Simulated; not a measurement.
Consider SiC in the wurtzite structure (space group P6_3mc, No. 186; a = 3.092 Å, c = 5.074 Å).

Computed with DFT with PBE, PAW potentials and a 420 eV plane-wave cutoff, scalar-relativistic without spin-orbit coupling, earlier PAW set.

Before the change:

```
Property                                            Value
-----------------------------  --------------------------
Electron mass                  0.27, 0.44, 0.44 mₑ (at K)
Width of the top valence band                     3.85 eV
```

Perturbation: an isotropic linear strain of +0.95 %; the atoms relax in the strained cell.

Question: Predict the new electron mass.

Answer: The electron mass (principal values) changes from 0.27, 0.44, 0.44 mₑ (at K) to 0.27, 0.45, 0.45 mₑ (at K).

Question: How does this affect the width of the top valence band?

Answer: The width of the top valence band decreases by 0.092 eV, from 3.85 eV to 3.75 eV.

Question: What happens to the mean gap deformation potential ΔEg/Δln V?

Answer: The mean gap deformation potential ΔEg/Δln V is +1.7 eV.

Effective masses come from finite differences of ±0.01 Å⁻¹. No phonon test of stability was made.
